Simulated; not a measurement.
Input:

Host crystal: anatase TiO2, with a band gap (PBE, scalar-relativistic without spin-orbit coupling).

End structure of Ag on the 1x1 (101) surface of anatase TiO2 (cut with top plane O), one in a 2x1 cell, started at the site 'over Ti at depth 1.4 Å':

```yaml
crystal:
  lattice:
    - [7.59752, 0.00000, 0.00000]
    - [1.89938, 5.20899, 0.00000]
    - [0.00000, 0.00000, 28.50000]
  atoms:
    - { symbol: O, position: [0.14089, 0.43645, 0.33526] }
    - { symbol: O, position: [0.64089, 0.43645, 0.33526] }
    - { symbol: Ti, position: [0.06428, 0.74287, 0.36727] }
    - { symbol: Ti, position: [0.56428, 0.74287, 0.36727] }
    - { symbol: O, position: [0.28898, 0.84409, 0.35911] }
    - { symbol: O, position: [0.78898, 0.84409, 0.35911] }
    - { symbol: O, position: [0.46828, 0.12690, 0.38395] }
    - { symbol: O, position: [0.96828, 0.12690, 0.38395] }
    - { symbol: Ti, position: [0.19890, 0.20438, 0.38398] }
    - { symbol: Ti, position: [0.69890, 0.20438, 0.38398] }
    - { symbol: O, position: [0.11103, 0.55589, 0.41952] }
    - { symbol: O, position: [0.61103, 0.55589, 0.41952] }
    - { symbol: O, position: [0.21927, 0.12291, 0.45736] }
    - { symbol: O, position: [0.71927, 0.12291, 0.45736] }
    - { symbol: Ti, position: [0.13509, 0.45925, 0.48905] }
    - { symbol: Ti, position: [0.63521, 0.45957, 0.48901] }
    - { symbol: O, position: [0.36546, 0.53744, 0.49168] }
    - { symbol: O, position: [0.86581, 0.53682, 0.49176] }
    - { symbol: O, position: [0.04246, 0.82974, 0.50894] }
    - { symbol: O, position: [0.54241, 0.83025, 0.50807] }
    - { symbol: Ti, position: [0.27313, 0.90747, 0.50968] }
    - { symbol: Ti, position: [0.77268, 0.90815, 0.50967] }
    - { symbol: O, position: [0.18913, 0.24438, 0.54342] }
    - { symbol: O, position: [0.68838, 0.24457, 0.54341] }
    - { symbol: O, position: [0.30153, 0.80936, 0.58039] }
    - { symbol: O, position: [0.79339, 0.81016, 0.58025] }
    - { symbol: Ti, position: [0.20982, 0.16522, 0.61284] }
    - { symbol: Ti, position: [0.70783, 0.16384, 0.61301] }
    - { symbol: O, position: [0.44143, 0.23382, 0.61773] }
    - { symbol: O, position: [0.94073, 0.23555, 0.61720] }
    - { symbol: O, position: [0.11964, 0.52094, 0.63982] }
    - { symbol: O, position: [0.61967, 0.52112, 0.64029] }
    - { symbol: Ti, position: [0.34653, 0.62066, 0.63218] }
    - { symbol: Ti, position: [0.84331, 0.61969, 0.63182] }
    - { symbol: O, position: [0.26219, 0.92428, 0.66606] }
    - { symbol: O, position: [0.77493, 0.92374, 0.66585] }
    - { symbol: Ag, position: [0.00756, 0.96822, 0.71075] }
```

Set-up: 37 atoms, 9.4 Å thick at the start under the adsorbate (thin: gaps and levels are the slab's own); mesh 3x4x1; 0.01 eV smearing; dipole correction on; 14 atoms held, the rest relaxed; no symmetry held; spin-polarised, ending with about 0.3 μB a cell, a value that depends on the mesh; orders that need a larger cell were not tried, no spin-orbit, no U, no dispersion correction. The slab shows no gap over 0.04 eV on its mesh. At the end Ag is bonded to 2 O, both at 2.26 Å. In PBE it is, or lies within 0.03 eV of, the lowest of the starts that converged.

A negative adsorption energy means that the adsorbate is more stable on the surface than in its reference.

What change of the step from the bottom to the top vacuum level, against the clean slab does PBE give?

-1.52 eV

Predict the work function of the top face from PBE.

3.31 eV

What adsorption energy against an atom of fcc Ag does PBE give?

2.00 eV
